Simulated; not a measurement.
Start from NaOH (space group P2_1/m, No. 11; layered, stacked along the Cartesian z axis).

```
CELL_PARAMETERS angstrom
      3.40455     0.00000     0.00000
      0.00000     3.37085     0.00000
     -1.68728     0.00000     5.44201
ATOMIC_POSITIONS crystal
  Na 0.66059 0.25000 0.81883
  Na 0.33941 0.75000 0.18117
  H  0.96159 0.25000 0.42060
  H  0.03841 0.75000 0.57940
  O  0.13150 0.75000 0.75840
  O  0.86850 0.25000 0.24160
```

Cartesian axes are those of the cell as printed.

Levels (PAW): PBEsol (420 eV, no spin-orbit coupling); HSE06 (420 eV, no spin-orbit coupling).

Its gap is 2.99 eV with PBEsol and 4.83 eV with HSE06.

The change: the cell is stretched by 3.75 % along z with no lateral relaxation; the atoms relax in the strained cell.

With PBEsol the gap becomes 2.84 eV.

Question: If the HSE06 correction stayed the same, what would the HSE06 gap be, and what does the HSE06 run give?

Answer: A rigid correction of +1.84 eV gives 4.68 eV. The HSE06 run gives 4.67 eV, so the two effects roughly add.

Single points use the geometry relaxed with PBEsol. No phonon test of stability was made. No dispersion term is included in the PBEsol runs.
